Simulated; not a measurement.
## (AlAs)n/(InP)m (001) superlattices, zinc blende type

Atoms and period relaxed at a fixed in-plane lattice; gaps on the mesh and listed points. Materials are held in the type named, stable or not.

Level of theory: PBE (plane waves to 420 eV, PAW). Spin–orbit coupling is left out; PBE gaps are too small against experiment.

```
n/m      in-plane lattice  period (Å)  PBE gap (eV)
-------  ----------------  ----------  ------------
(1) 6/6              AlAs       35.73          0.82
(2) 5/3                Ge       23.44          1.03
(3) 6/6                Ge       35.51          0.82
(4) 7/1                Ge       22.97          1.40
(5) 6/6               InP       34.33          0.77
```
